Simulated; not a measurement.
A structure of Y-slab on PtS2 (a run towards one local minimum of the spacing) (PtS2 octahedral (1T); the planes next to the gap being S below and Y above; layers strained to one cell) off equilibrium:

```xyz
7
Lattice="3.5413 0.0000 0.0000 -1.7707 3.0669 0.0000 0.0000 0.0000 31.7900" Properties=species:S:1:pos:R:3 pbc="T T T"
S      1.7707     1.0223     9.0000
Pt     0.0000     0.0000    10.2300
S      0.0000     2.0446    11.4600
Y      1.7707     1.0223    14.3600
Y      0.0000     2.0446    17.1700
Y      1.7707     1.0223    19.9800
Y      0.0000     2.0446    22.7900
```

The numbers are results of PBE (plane waves to 420 eV, PAW), not measurements. Spin–orbit coupling is left out. Its k-point mesh 15×15×1, Fermi–Dirac width 0.05 eV. A dipole correction is on.

### Question
What forces act on the atoms (eV/Å, in the order given)?

### Answer
| atom | Fx | Fy | Fz |
|---|---|---|---|
| S1 | 0.000 | 0.000 | -0.436 |
| Pt2 | 0.000 | 0.000 | -0.184 |
| S3 | 0.000 | 0.000 | 1.125 |
| Y4 | 0.000 | 0.000 | -0.482 |
| Y5 | 0.000 | 0.000 | -0.294 |
| Y6 | 0.000 | 0.000 | 0.218 |
| Y7 | 0.000 | 0.000 | 0.054 |
